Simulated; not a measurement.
## Unnamed-code run on HfB2 (P6mm, 3 atoms in the cell): self-consistent single point

Method: PBE (plane waves, PAW; the unnamed code).

Input as run:

Unnamed-code input:
```yaml
crystal:
  lattice:
    - [1.574710, -2.727478, 0.000000]
    - [1.574710, 2.727478, 0.000000]
    - [0.000000, 0.000000, 3.490440]
  atoms:
    - { symbol: Hf, position_ang: [0.000000, 0.000000, 0.050001] }
    - { symbol: B, position_ang: [1.574710, 0.909161, 1.745220] }
    - { symbol: B, position_ang: [1.574710, -0.909161, 1.745220] }
basis:
  ecutwfc: 420.0
kpoints:
  mp_grid: { grid: [12, 12, 10] }
hamiltonian:
  xc: pbe
  pseudopotentials: { kind: paw }
scf:
  occupations: { method: gaussian, width: 0.1 }
output:
  forces: true
  eigenvalues: true
  stress: true
```

The program printed (abridged):

```
WARN the atoms were moved onto the symmetric positions of the space group found under crystal.symmetry.tolerance 1.0e-5 (fractional …
WARN dft: RAYON_NUM_THREADS=1 ignored (pool sized by the plan → 1); use --threads N
Pseudopotentials: kind: paw
Pseudopotential: Hf, paw, valence charge 26
Pseudopotential: B, paw, valence charge 3
Crystal: 3 atoms, lattice volume = 29.983 Å³
Basis set: ecut = 420 eV, 563 PW (Γ), exchange–correlation on 48×48×48 points (8 copies of the dense FFT grid, shifted against one another)
Bands: 20, of which v1, the nominal top of the filled ones, is band 16 counted from 1 (15 counted from 0)
Symmetry: 12 space group operations
Space group: P6mm (ITA 183), of the structure as read, at distance tolerance 3.1e-5 Å
k-points: 114 of 1440 (time reversal used)
Initial density: superposition of atomic densities (neutral atoms: chi_scale 0, normalization atom), corrected by the library's trained network
Initial wavefunctions: pseudopotential atomic-orbital guess
Eigensolver: davidson
Functional: x = pbe(κ = 0.804, μ = 0.2195149727645171), c = pbe(β = 0.06672455060314922)
SCF iter   1: F=—  HF=-16036.198235 eV  |F-HF|=—  |Δ(HF+E_count)|=         —  Δρ=1.81e-3  dr2=1.47e-3  ethr=1.77e-3  ⟨swp⟩=4.0  Hψ=8857  notcnv=0
all-band conjugate gradients solve this SCF's bands
preconditioner: auto → none
SCF iter   2: F=—  HF=-16036.197937 eV  |F-HF|=—  |Δ(HF+E_count)|=   2.98e-4  Δρ=1.05e-3  dr2=5.86e-4  ethr=4.58e-6  ⟨swp⟩=2.0  Hψ=3903  notcnv=0
SCF iter   3: F=—  HF=-16036.197836 eV  |F-HF|=—  |Δ(HF+E_count)|=   1.01e-4  Δρ=5.81e-4  dr2=1.62e-4  ethr=1.83e-6  ⟨swp⟩=2.0  Hψ=3645  notcnv=0  defer=1
SCF iter   4: F=—  HF=-16036.197747 eV  |F-HF|=—  |Δ(HF+E_count)|=   8.82e-5  Δρ=6.61e-5  dr2=1.26e-6  ethr=5.06e-7  ⟨swp⟩=2.0  Hψ=4099  notcnv=0  defer=1
SCF iter   5: F=—  HF=-16036.197741 eV  |F-HF|=—  |Δ(HF+E_count)|=   6.12e-6  Δρ=1.89e-5  dr2=1.07e-7  ethr=3.93e-9  ⟨swp⟩=2.0  Hψ=3715  notcnv=0  defer=1
SCF iter   6: F=-16036.197741 eV  HF=-16036.197741 eV  |F-HF|=9.21e-9  |Δ(HF+E_count)|=   1.39e-8  Δρ=7.19e-6  dr2=1.51e-8  ethr=3.13e-10  ⟨swp⟩=5.3  Hψ=10289  notcnv=0
SCF 1 converged in 6 iterations: F = -16036.197741 eV  dr2 = 1.51e-8
SCF converged after 6 iterations
Free energy (F): -16036.197741 eV
Harris-Foulkes:  -16036.197741 eV  (|F-HF|=9.21e-9)
Internal energy: -16036.195809 eV  (E = F + TS)
E sigma→0 (E₀):  -16036.196775 eV
Entropy (-TS):   -0.001933 eV (-0.644 meV/atom)
Fermi energy:    20.475832 eV
--- Per-component energies (eV) ---
  E_band       = 122.171238
  E_kinetic    = 525.165701
  E_local      = -5301.191023  (includes V_loc(G=0)·N_el)
  E_nonlocal   = -1221.912656
  E_hartree    = 2524.727457
  E_xc         = -366.756897
  E_vxc        = -345.966169  (∫ρ·V_xc dr)
  E_paw        = -7085.300045  (= ΣΔE_a)
  E_vpaw       = 1416.621739  (= ΣTr[D̂ρ^β])
  E_aug_tail   = -0.000007  (compensation charges beyond the density's cutoff)
  E_ewald      = -5110.928337
  E_smearing   = -0.001933  (= −TS)
  E_closure    = 0.000000  (closes the sum)
  Σ components = -16036.197741   (vs F -16036.197741, Δ=0.00e0)
--- Forces (eV/Å), atoms counted from 1 ---
  atom   1  Hf     0.00000000     0.00000000    -0.75675959
  atom   2  B      0.00000000     0.00000000     0.37835484
  atom   3  B      0.00000000     0.00000000     0.37835484
  max |Σ_I F_I| component: 4.99e-5 eV/Å
--- Stress (GPa, compression-positive) ---
       -0.742635       0.000000      -0.000000
        0.000000      -0.742635       0.000000
       -0.000000       0.000000      -0.328789
  P = ⅓ Tr σ = -0.6047 GPa (-6.047 kbar)
  The stress holds the Pulay correction. Without it, at fixed plane waves, as pw.x and ABINIT print it: P = -0.7945 GPa
--- Band table (eV; the first three rows and the last of 114) ---
  k-point 0: bands = ["-41.4917", "-10.3546", "-9.8819", "-9.8819", "6.6279", "8.5321", "8.5524", "8.5635", "8.5635", "8.5670", "8.5670", "8.6593", "17.1437", "17.4197", "17.4197", "17.7823", "24.2081", "24.2081", "24.9192", "24.9192"]
  k-point 1: bands = ["-41.4911", "-10.3806", "-9.8800", "-9.8800", "6.7831", "8.5307", "8.5524", "8.5650", "8.5650", "8.5655", "8.5655", "8.6594", "16.1444", "17.5210", "17.5210", "18.7257", "23.2467", "23.2467", "24.5864", "24.5864"]
  k-point 2: bands = ["-41.4894", "-10.4479", "-9.8751", "-9.8751", "7.2249", "8.5281", "8.5523", "8.5598", "8.5598", "8.5707", "8.5707", "8.6594", "14.8502", "17.8178", "17.8178", "19.8999", "22.1380", "22.1380", "23.7530", "23.7530"]
  k-point 113: bands = ["-41.4325", "-10.4293", "-10.3602", "-10.3602", "8.5453", "8.5453", "8.5580", "8.5600", "8.5600", "8.5805", "8.6341", "11.2552", "11.2552", "14.8364", "17.1583", "17.1583", "24.7161", "25.6616", "27.0500", "27.0500"]
```

The run converged in 6 iterations.

The starting cell has typed, rounded lattice constants, without a prior relaxation at this level. Its lattice was rescaled by up to half a per cent. One atom was moved a little off its site on purpose. Spin-orbit coupling is off. The unnamed code's pressure includes its estimate of the finite-basis (Pulay) stress.
